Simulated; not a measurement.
## BaAg2GeS4, response to strain

The reference is BaAg$_{2}$GeS$_{4}$ (space group I-42m, No. 121; a = 6.8460 Å, c = 8.2794 Å).

Strains are applied to the cell and any free atomic positions relax.

Calculations: DFT with PBE, PAW potentials and a 420 eV plane-wave cutoff, no spin-orbit coupling.

Notes on the quantities. energy relative to the base: free energy F.

| change | width of the top valence band | energy relative to the base | smallest direct gap | band gap |
|---|---|---|---|---|
| base | 1.29 eV | 0 meV/atom | 1.22 eV | 0.55 eV |
| isotropic strain −3.00 % | 1.37 eV | +34 meV/atom | 1.04 eV | 0.72 eV |
| isotropic strain −2.25 % | 1.35 eV | +19 meV/atom | 1.08 eV | 0.67 eV |
| isotropic strain −1.50 % | 1.33 eV | +8.0 meV/atom | 1.13 eV | 0.63 eV |
| isotropic strain −0.75 % | 1.31 eV | +1.9 meV/atom | 1.17 eV | 0.59 eV |

Gaps are read on the SCF mesh and a high-symmetry path. Whether these cells are dynamically stable was not tested.
